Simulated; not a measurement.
Data:

```yaml
crystal:
  lattice:
    - [-3.08488, 4.57271, 2.92017]
    - [3.08488, -4.57271, 2.92017]
    - [3.08488, 4.57271, -2.92017]
  atoms:
    - { symbol: Se, position: [0.87051, 0.78867, 0.65918] }
    - { symbol: Se, position: [0.37051, 0.71133, 0.08184] }
    - { symbol: Se, position: [0.62949, 0.28867, 0.91816] }
    - { symbol: Se, position: [0.12949, 0.21133, 0.34082] }
    - { symbol: Si, position: [0.75000, 0.75000, 0.00000] }
    - { symbol: Si, position: [0.25000, 0.25000, 0.00000] }
```

A single point on SiSe2 with a change (pressure 0.3 GPa), its geometry relaxed with PBEsol.

Computed with PBEsol (PAW; 420 eV plane waves; noncollinear with spin-orbit coupling). Settings: 8×8×8 k-points, 0.05 eV Fermi–Dirac smearing.

**Question.** Predict the gap character.

**Answer.** Indirect, Σ₀–Γ (11 % along) → X.

**Question.** What is the computed band gap?

**Answer.** 1.55 eV.

**Question.** Estimate the smallest direct gap.

**Answer.** 1.64 eV.

Single points use the geometry relaxed with PBEsol. Load acts through the strain it causes; cell and atoms are relaxed under it. Whether these cells are dynamically stable was not tested. The cell was made from SiSe2 (space group Ibam, No. 72; made of chains) by this change: pressure 0.3 GPa.
